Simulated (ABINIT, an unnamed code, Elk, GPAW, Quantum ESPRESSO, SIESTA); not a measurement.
La2O3 (P-3m1, 5 atoms in the cell) computed with different codes at matched settings

Self-consistent single point.

```yaml
crystal:
  lattice:
    - [1.92666, -3.33707, 0.00000]
    - [1.92666, 3.33707, 0.00000]
    - [0.00000, 0.00000, 5.99514]
  atoms:
    - { symbol: La, position: [0.33333, 0.66667, 0.24700] }
    - { symbol: La, position: [0.66667, 0.33333, 0.75300] }
    - { symbol: O, position: [0.00000, 0.00000, 0.00000] }
    - { symbol: O, position: [0.33333, 0.66667, 0.64700] }
    - { symbol: O, position: [0.66667, 0.33333, 0.35300] }
```

Shared settings, as the unnamed code writes them: kpoints.mp_grid.grid = 3 3 2; scf.occupations.method = fermi_dirac; scf.occupations.width = 0.02 eV. Potentials and cutoffs stand in the table.

| code | model | pressure (GPa) | largest force (eV/Å) | gap on the mesh (eV) | cutoff |
|---|---|---|---|---|---|
| Elk | PBE, all-electron FP-LAPW, Elk's shipped species files, default APW+lo basis | – | – | 4.001 | default |
| GPAW | PBE, GPAW PAW datasets PBE (gpaw-data 1.0.1) | – | 0.633 | 3.912 | 900 eV |
| unnamed code | PBE, default PAW files | 10.78 | 0.602 | 3.904 | 420 eV |
| ABINIT | PBE, norm-conserving pseudopotentials (PseudoDojo nc-sr-05 PBE standard) | 10.74 | 0.575 | 3.921 | 1497 eV |
| SIESTA | GGA PBE, numerical atomic orbitals DZP, PseudoDojo PBE standard norm-conserving potentials (rewritten from UPF to PSML) | 14.99 | 0.825 | 3.754 | grid 300 Ry |
| Quantum ESPRESSO | PBE, GBRV 1.5 ultrasoft (PBE) pseudopotentials | 11.70 | 0.624 | 3.928 | 40 Ry |

Size of the force on each atom (eV/Å): Sizes of forces hide their directions.

```json
[
 {"code": "GPAW", "La1": "0.633", "La2": "0.633", "O3": "0.000", "O4": "0.125", "O5": "0.125"},
 {"code": "unnamed code", "La1": "0.602", "La2": "0.602", "O3": "0.000", "O4": "0.121", "O5": "0.121"},
 {"code": "ABINIT", "La1": "0.575", "La2": "0.575", "O3": "0.000", "O4": "0.118", "O5": "0.118"},
 {"code": "SIESTA", "La1": "0.825", "La2": "0.825", "O3": "0.000", "O4": "0.286", "O5": "0.286"},
 {"code": "Quantum ESPRESSO", "La1": "0.624", "La2": "0.624", "O3": "0.000", "O4": "0.124", "O5": "0.124"}
]
```

A dash marks a value that a program does not give, or that is left out as unsure.

Gaps are read on the mesh. The denser 7 7 4 mesh gives a larger gap in every program (values below), so these values are not converged in the mesh, and the true band edges may lie off both meshes.

The spread over the programs that give each value: pressure within 4.25 GPa; largest force within 0.250 eV/Å; gap on the mesh within 0.247 eV.

SIESTA uses small atom-centred bases, whose incompleteness enters pressures, forces and empty levels differently from a plane-wave cutoff. Elk treats all electrons, but the usual bases taken here (sphere radii, linearisation, local orbitals, empty states) were not tested for convergence, so the values are no reference for the others. The unnamed code's pressure is given at a fixed set of plane waves, as the other plane-wave codes print theirs; with its correction for the finite basis it is 11.23 GPa (the shift of 0.45 GPa shows how far the cutoff is from converged). The pressure of GPAW is left out: its cutoff lies under the one at which its stress was checked. In the pressure, SIESTA (by 4.20) lies more than 1 GPa from the median of the plane-wave programs. In the gap, SIESTA (by 0.163) lies more than 0.12 eV from the median of the plane-wave programs. In the force vectors, SIESTA (by 0.212) lies more than 0.08 eV/Å from the median of the plane-wave programs.

On the base mesh (7 7 4) the same programs gave: the unnamed code pressure 10.86 GPa, gap on the mesh 3.925 eV; Quantum ESPRESSO pressure 11.78 GPa, gap on the mesh 3.953 eV; ABINIT pressure 10.81 GPa, gap on the mesh 3.936 eV; GPAW gap on the mesh 3.935 eV; Elk gap on the mesh 4.057 eV; SIESTA pressure 15.07 GPa, gap on the mesh 3.878 eV.

The starting cell has typed, rounded lattice constants, without a prior relaxation at this level. Its lattice was rescaled by a random factor within 2.5 % of one.

Left out of this page: CP2K (on another mesh).

Keys are those of the unnamed code.
